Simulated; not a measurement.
**Step by step: formation energy of the neutral F_O in SnO2 (rutile, P4₂/mnm)**

We look at the formation energy of the neutral F_O in SnO2 (rutile, P4₂/mnm). Reaction: 16 SnO2 (rutile) + 1/2 F2 (gas) → cell A + 1/2 O2 (gas).

A: a supercell of 48 sites of SnO2 (rutile, P4₂/mnm) with F on an O site (3 Sn at 2.21 Å); an odd number of electrons; spin state with PBE: no moments.

Setting: static, neutral cells (PAW) whose structures rest at the PBE level. The program runs with its default PAW set. Other levels take these structures. The lattices are those relaxed with PBE, so at other levels the solids can be strained, which adds to the spread. Larger cells are relaxed from a start prepared with the learned potential CHGNet, on a coarser mesh till forces fall under 0.03 eV/Å, which some starts already meet. A dispersion term (D3(BJ), or D4 for r2SCAN) was computed beside these levels and is taken off wherever the name lacks it. The runs are scalar-relativistic, without spin-orbit coupling. Mesh and cell size may move defect energies by 0.1 eV or more. Here the shift can be as large as the result itself: F on an O site is a shallow donor, and in so small a cell its extra electron fills the conduction band well above its edge, which raises the energy over that of a dilute defect. No correction for this band filling is made. The value holds for the reservoirs listed; other chemical potentials shift it.

Total energies of the cells in eV, at zero smearing width. They compare only within one column; the weights balance every element.

| cell | atoms | weight | PBE | PBE+D3(BJ) |
|---|---|---|---|---|
| A: SnO2:F_O | 48 | +1 | -114784.77888 | -114794.88226 |
| SnO2 (rutile) | 48 | −1 | -114543.75418 | -114553.89592 |
| O2 (gas) | 2 | +1/2 | -1129.93688 | -1129.94420 |
| F2 (gas) | 2 | −1/2 | -1611.18697 | -1611.19155 |

PBE: (-114784.77888) − (-114543.75418) + 1/2 × (-1129.93688) − 1/2 × (-1611.18697) = -0.400 eV.

PBE+D3(BJ): (-114794.88226) − (-114553.89592) + 1/2 × (-1129.94420) − 1/2 × (-1611.19155) = -0.363 eV.

What follows from the PBE value: The value above is the O-rich limit, with O2 (gas) as reservoir. The host forms with -1.63 eV/atom at this level, so before it gives way to its other element Δμ(O) can go down to -1.63 × 3/2 = -2.44 eV (other compounds may narrow the range). The defect releases 1 O, so the O-poor limit is -0.40 + 1 × (-2.44) = -2.84 eV.
